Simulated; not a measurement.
The reference is PtS2 in the CdI2 type structure (space group P-3m1, No. 164; a = 3.5595 Å, c = 4.3825 Å; layered; relaxed with 0.1 eV smearing). At this level the layers are pulled much too close together: c is far shorter than the roughly 5.04 Å of real PtS2, and the cell is metallic, whereas the real crystal is a semiconductor. The responses below belong to this compressed stacking.

Method: PBEsol-D3(BJ) (PAW, no spin-orbit coupling).

Strains are applied to the cell and any free atomic positions relax.

One change was made to it. Results:

The energy rises by 4.6 meV/atom; the pressure (mean of the normal stresses, compression positive) goes from zero to -3.0 GPa; the largest internal atomic displacement amounts to 0.025 Å.

Question: Name the change that was made.
A) isotropic strain +0.50 %
B) isotropic strain +3.00 %
C) isotropic strain −2.50 %
D) isotropic strain +1.00 %
E) isotropic strain −0.50 %

Answer: D, isotropic strain +1.00 %. For comparison, the energy relative to the base in the other runs: isotropic strain +3.00 % gives +39 meV/atom; isotropic strain −2.50 % gives +33 meV/atom; isotropic strain −0.50 % gives +1.2 meV/atom; isotropic strain +0.50 % gives +1.2 meV/atom.

Whether these cells are dynamically stable was not tested. All final runs are without spin polarisation.
